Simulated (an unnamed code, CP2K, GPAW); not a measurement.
**Code comparison for CdGa2Te4 (I-4, 7 atoms in the cell)**

Band-structure calculation.

```
CELL_PARAMETERS angstrom
     -3.05920     3.05920     5.85941
      3.05920    -3.05920     5.85941
      3.05920     3.05920    -5.85941
ATOMIC_POSITIONS crystal
  Cd 0.00000 0.00000 0.00000
  Ga 0.25000 0.75000 0.50000
  Ga 0.50000 0.50000 0.00000
  Te 0.11797 0.58953 0.98194
  Te 0.41047 0.39241 0.52844
  Te 0.60759 0.13603 0.01806
  Te 0.86397 0.88203 0.47156
```

Shared settings, as the unnamed code writes them: kpoints.mp_grid.grid = 3 3 3; scf.occupations.method = fixed. Potentials and cutoffs stand in the table.

```json
[
 {"code": "GPAW", "model": "LDA (Perdew-Wang 92), GPAW PAW datasets LDA (gpaw-data 1.0.1)", "gap along the path (eV)": "1.13", "smallest direct gap (eV)": "1.13", "cutoff": "600 eV"},
 {"code": "unnamed code", "model": "LDA (PW92), PAW files made with PBE", "gap along the path (eV)": "1.13", "smallest direct gap (eV)": "1.13", "cutoff": "default"},
 {"code": "CP2K", "model": "LDA (Pade form), GPW, DZVP-MOLOPT-SR-GTH basis, GTH-PADE potentials (GTH_POTENTIALS)", "gap along the path (eV)": "1.20", "smallest direct gap (eV)": "1.20", "cutoff": "grid 600 Ry"}
]
```

On the unnamed code's run: spin-orbit coupling is off.

The spread over the programs that give each value: gap along the path within 0.07 eV; smallest direct gap within 0.07 eV.

CP2K uses small atom-centred bases, whose incompleteness enters pressures, forces and empty levels differently from a plane-wave cutoff.

The starting cell comes from a database of computed structures (which also holds hypothetical and non-ambient phases and stackings), without a prior relaxation at this level. Its lattice was rescaled by a random factor within 2.5 % of one.

Left out of this page: Quantum ESPRESSO (not drawn, or without a comparable value).

Keys are those of the unnamed code.
